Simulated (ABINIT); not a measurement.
Input and output of a self-consistent single point for Hf2Hg (I4mm, 3 atoms in the cell) (ABINIT).

Method: PBEsol, norm-conserving pseudopotentials (PseudoDojo nc-sr-04 PBEsol standard) (plane waves; ABINIT).

```xyz
3
Lattice="-1.6600 1.6600 5.7842 1.6600 -1.6600 5.7842 1.6600 1.6600 -5.7842" Properties=species:S:1:pos:R:3 pbc="T T T"
Hf     0.0000     0.0000     7.7514
Hf     0.0000     0.0000     3.8669
Hg     0.0000     0.0000     0.0000
```

Reference input (self-consistent single point, DFT, PBEsol, plane waves, norm-conserving pseudopotentials (PseudoDojo nc-sr-04 PBEsol standard)): pseudos = [Hf.upf, Hg.upf]; ecut = 66 Ry; occopt = 3; tsmear = 0.1 eV; ngkpt = 6 6 6; nshiftk = 1; shiftk = 0 0 0; potentials = PseudoDojo nc-sr-04 PBEsol standard; nband = 29; kptopt = 1; nstep = 80; toldfe = 1e-09 Ha. This run's input differs from it in these lines:

```diff
@@ -20,3 +20,3 @@
 tsmear 0.1 eV
-nband 29
+nband 22
 kptopt 1
```

The program printed (abridged):

```
--- !BeginCycle
solver: {iscf: 7, nstep: 80, nline: 4, wfoptalg: 0, }
tolerances: {toldfe: 1.00E-09, }
...

     iter   Etot(hartree)      deltaE(h)  residm     vres2
 ETOT  1  -277.45511938449    -2.775E+02 1.649E-01 4.340E+04
 ETOT  2  -278.12610463657    -6.710E-01 5.386E-02 4.356E+04
 ETOT  3  -279.15972611167    -1.034E+00 2.040E-02 6.484E+03
 ETOT  4  -279.28298525129    -1.233E-01 2.092E-02 1.418E+03
 ETOT  5  -279.32246373447    -3.948E-02 1.001E-02 2.900E+00
   [... 71 lines left out ...]
 ETOT 77  -279.32466064467    -2.615E-08 2.594E-07 8.186E-08
 ETOT 78  -279.32466066812    -2.345E-08 4.075E-08 4.556E-07
 ETOT 79  -279.32466068917    -2.105E-08 2.092E-07 1.551E-07
 ETOT 80  -279.32466070803    -1.886E-08 3.287E-08 2.220E-07

 Cartesian components of stress tensor (hartree/bohr^3)
  sigma(1 1)=  1.03079347E-04  sigma(3 2)=  0.00000000E+00
  sigma(2 2)=  1.03079347E-04  sigma(3 1)=  0.00000000E+00
  sigma(3 3)= -9.21454393E-05  sigma(2 1)=  0.00000000E+00
 scprqt:  WARNING -
  nstep=   80 was not enough SCF cycles to converge;
  maximum energy difference=  1.886E-08 exceeds toldfe=  1.000E-09

 ----iterations are completed or convergence reached----

 reduced coordinates (array xred) for    3 atoms
       0.670052002898      0.670052002898      0.000000000000
       0.334270001446      0.334270001446      0.000000000000
   [... lines left out ...]
 Fermi (or HOMO) energy (hartree) =   0.54606   Average Vxc (hartree)=  -0.45024
 Fermi (or HOMO) energy (eV) =  14.85918   Average Vxc (eV)= -12.25155
   [... lines left out ...]
 prteigrs : prtvol=0 or 1, do not print more k-points.

--- !EnergyTerms
kinetic             :  7.63547342499740E+01
hartree             :  5.59876036526692E+01
xc                  : -5.57417745108441E+01
Ewald energy        : -1.82918051426167E+02
psp_core            :  7.61921794254589E+00
local_psp           : -1.91904948204471E+02
non_local_psp       :  1.12785575882648E+01
internal            : -2.79324660708027E+02
'-kT*entropy'       : -1.98892479213788E-14
total_energy        : -2.79324660708027E+02
total_energy_eV     : -7.60081056409039E+03
band_energy         : -3.07591313066855E+01
...

-Cartesian components of stress tensor (GPa)         [Pressure= -1.1181E+00 GPa]
- sigma(1 1)=  3.03269858E+00  sigma(3 2)=  0.00000000E+00
- sigma(2 2)=  3.03269858E+00  sigma(3 1)=  0.00000000E+00
- sigma(3 3)= -2.71101197E+00  sigma(2 1)=  0.00000000E+00

 Calculation completed.
```

The run ended unconverged after 80 iterations. Its 22 bands are just enough for the 44 electrons, so every band is forced full at every k-point, although this metal needs partly filled bands. The printed energy, Fermi level and stress are therefore not those of the ground state.

The starting cell comes from a database of computed structures (which also holds hypothetical and non-ambient phases and stackings), without a prior relaxation at this level. Its lattice was rescaled by up to half a per cent. One atom was moved a little off its site on purpose.

Cost on one core of a shared machine: roughly 20 min.
